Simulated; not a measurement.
CdS in the zinc blende type, held in plane at the (001) lattices named and relaxed along the normal at PBE; tensile side. Left out are strains over 5 %, unequal in-plane strains and gaps under 0.1 eV.

Levels used, each named beside its values: PBE (plane waves to 420 eV, PAW); HSE06 with spin-orbit coupling (plane waves to 420 eV, PAW). Geometries and values that name no level are of the first. Values not marked SOC have no spin–orbit coupling; PBE gaps are too small against experiment. HSE06 ran on meshes of its own (4×4×3); its edges and gaps are taken over the mesh and over extra points off it, mostly where PBE has its edges.

```json
[
 {"in-plane lattice of": "InP", "in-plane strain (%)": "0.5900", "HSE06+SOC gap (eV)": "2.00"},
 {"in-plane lattice of": "CdS +1 %", "in-plane strain (%)": "1.000", "HSE06+SOC gap (eV)": "1.97"},
 {"in-plane lattice of": "CdSe -3 %", "in-plane strain (%)": "1.440", "HSE06+SOC gap (eV)": "1.95"},
 {"in-plane lattice of": "CdSe -2 %", "in-plane strain (%)": "2.480", "HSE06+SOC gap (eV)": "withheld"},
 {"in-plane lattice of": "CdSe", "in-plane strain (%)": "4.570", "HSE06+SOC gap (eV)": "1.79"}
]
```

### Question
Fit y = a + b x to the rows shown by least squares, with x the second column and y the third, and predict the withheld row.

### Answer
The fit gives a = 2.026 and b = -0.0518, with a root-mean-square miss of 0.003 on the rows shown. At x = 2.480 it predicts 1.90; the run gives 1.90, a miss of 0.00.
